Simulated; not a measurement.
## A series of runs on ZrRu (Pm-3m, 2 atoms in the cell)

```xyz
2
Lattice="3.2500 0.0000 0.0000 0.0000 3.2500 0.0000 0.0000 0.0000 3.2500" Properties=species:S:1:pos:R:3 pbc="T T T"
Ru     0.0000     0.0000     0.0000
Zr     1.6250     1.6250     1.6250
```

Base run A: r2SCAN, default PAW files made with PBE, self-consistent single point.

Its settings: basis.ecutwfc = 500 eV; kpoints.mp_grid.grid = 13 13 13; hamiltonian.xc = r2scan; hamiltonian.pseudopotentials = {kind: paw} (the program's default PAW files); scf.occupations.method = gaussian; scf.occupations.width = 0.136 eV.

The starting cell comes from a database of published, mostly measured structures (it also holds non-ambient and calculated ones), without a prior relaxation at this level. Spin polarisation is off. The program's pressure includes its estimate of the finite-basis (Pulay) stress.

ΔF is the free energy per atom less that of run A. 

Run A gave: pressure (GPa) 1.68; iterations 7.

Runs:
- B: scf.mixing.algorithm, scf.mixing.beta = anderson, 0.02
- C: scf.mixing.algorithm, scf.mixing.beta = anderson, 0.05
- D: scf.mixing.algorithm, scf.mixing.beta = anderson, 0.1
- E: scf.mixing.algorithm, scf.mixing.beta = anderson, 0.2
- F: scf.mixing.algorithm, scf.mixing.beta = anderson, 0.3
- G: scf.mixing.algorithm, scf.mixing.beta = anderson, 0.5
- H: scf.mixing.algorithm, scf.mixing.beta = anderson, 0.7
- I: scf.mixing.algorithm, scf.mixing.beta = anderson, 0.9
- J: scf.mixing.algorithm, scf.mixing.beta = anderson, 1

Q: Which runs reach the base run's state, and which is quickest in iterations?

A: Runs B, C, D, E, F, G, H, I, J gave the same state as A (within 1 meV/atom). The fewest iterations to that state were 7 (A, H, I, J); the most were 14.

```
run  ΔF (meV/atom)  pressure (GPa)  iterations
---  -------------  --------------  ----------
A             0.00            1.68           7
B             0.00            1.68          14
C             0.00            1.68          12
D             0.00            1.68          11
E             0.00            1.68          10
F             0.00            1.68           9
G             0.00            1.68           8
H             0.00            1.68           7
I             0.00            1.68           7
J             0.00            1.68           7
```

Keys are those of the program.
